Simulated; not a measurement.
MgO2H2 (P-3m1, No. 164), treated with LDA (PAW).

Numerical settings: plane-wave cutoff 520 eV, 12×12×8 k mesh (along the axes of the cell as run), Fermi–Dirac smearing 0.01 eV, scalar-relativistic PAW data made under PBE.

Shape and atoms are relaxed at each volume.

Pressure at four volumes; x = ln(V/7.388 Å³). One pressure is withheld.

```json
[
 {"V (Å³/atom)": "7.093", "x": "-0.0407", "P (GPa)": "?"},
 {"V (Å³/atom)": "7.241", "x": "-0.0201", "P (GPa)": "1.51"},
 {"V (Å³/atom)": "7.388", "x": "0.0000", "P (GPa)": "0.00"},
 {"V (Å³/atom)": "7.684", "x": "0.0393", "P (GPa)": "-2.34"}
]
```

Pass a parabola P(x) through the three rows shown, estimate the bulk modulus and its pressure derivative near zero pressure, and predict the withheld pressure.

Slopes between the rows: (0.00 − (1.51))/(0.0000 − (-0.0201)) = -75.12 and (-2.34 − (0.00))/(0.0393 − (0.0000)) = -59.54 GPa. Their difference over the span 0.0594 is c = 15.58/0.0594 = 262.3 GPa, so P(x) = 1.51 + (-75.12)(x − (-0.0201)) + 262.3 (x − (-0.0201))(x − (0.0000)). At the middle row B = −dP/dx = −[-75.12 + 262.3 × 0.0201] = 69.8 GPa, and B′ = dB/dP = 2c/B = 7.5. At x = -0.0407 the parabola gives 3.28 GPa; the run gives 3.23 GPa. The Birch–Murnaghan fit to the energies at all volumes has B0 = 68.8 GPa and B′ = 6.9.

Note: the volume lies 9 % below that of the published cell.
